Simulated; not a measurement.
WS2 (2H layers), cell W32S64, begun in the crystal structure [in the run: it stayed crystalline; mean temperature 752 K (target 750 K)]; MD at a mean temperature of 752 K and a mean pressure of -0.1 GPa, 1.5 ps sampled (in preparation the cell's angles were held), k-points: Γ only, no spin polarisation or spin-orbit coupling.

Prepared at the same level. On the run's last frame a denser k-mesh moved the forces by 0.024 eV/Å rms, the static pressure by -0.40 GPa and the free energy by -18 meV/atom, which is about how far such values are converged. Warnings of the run: stress scf threshold loose, symmetry auto disabled.

### Question
What is the computed Kohn-Sham gap at the supercell's Γ point, along the run; S-W-S angle; coordination of S (bonds up to S-W 3.18 Å) (PBE + D3(BJ))?

### Answer

| Item | Value |
|---|---|
| Kohn-Sham gap at the supercell's Γ point, along the run | mean 0.92 eV, spread 0.04, from 0.83 to 1.01 eV |
| S-W-S angle | mean 103°, spread 26°, most frequent near 82° |
| coordination of S (bonds up to S-W 3.18 Å) | 3.00 (3-fold 100 %) |
